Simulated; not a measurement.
## WC: response to strain

Base system: WC (space group P-6m2, No. 187; a = 2.922 Å, c = 2.846 Å; relaxed with 0.1 eV smearing). Axes: x lies along a and z along c of the hexagonal cell.

Strains are applied to the cell and any free atomic positions relax.

The values are results of PBE (PAW; 420 eV plane waves; without spin-orbit coupling), not measurements.

Notes on the quantities. energy relative to the base: free energy F; pressure: mean of the normal stresses, compression positive.

```
case                            shortest interatomic distance  energy relative to the base    pressure
------------------------------  -----------------------------  ---------------------------  ----------
base                                                  2.207 Å                   0 meV/atom     0.0 GPa
uniaxial strain ε_xx = −3.00 %                        2.183 Å                   (withheld)    12.0 GPa
uniaxial strain ε_xx = −1.50 %                        2.195 Å                +5.4 meV/atom     5.7 GPa
uniaxial strain ε_xx = −1.00 %                        2.199 Å                +2.4 meV/atom     3.8 GPa
uniaxial strain ε_xx = −0.50 %                        2.203 Å                +0.6 meV/atom  (withheld)
uniaxial strain ε_xx = +0.50 %                        2.208 Å                +0.6 meV/atom  (withheld)
uniaxial strain ε_xx = +1.00 %                        2.210 Å                +2.2 meV/atom    -3.5 GPa
uniaxial strain ε_xx = +1.50 %                     (withheld)                +5.0 meV/atom    -5.2 GPa
uniaxial strain ε_xx = +2.00 %                        2.212 Å                +8.8 meV/atom    -6.9 GPa
uniaxial strain ε_xx = +2.50 %                        2.213 Å                 +14 meV/atom    -8.4 GPa
```

Fill in the withheld entries from the trend.


- uniaxial strain ε_xx = −3.00 %, energy relative to the base: +22 meV/atom
- uniaxial strain ε_xx = −0.50 %, pressure: 1.9 GPa
- uniaxial strain ε_xx = +0.50 %, pressure: -1.8 GPa
- uniaxial strain ε_xx = +1.50 %, shortest interatomic distance: 2.211 Å

No phonon test of stability was made. The final runs are not spin-polarised.
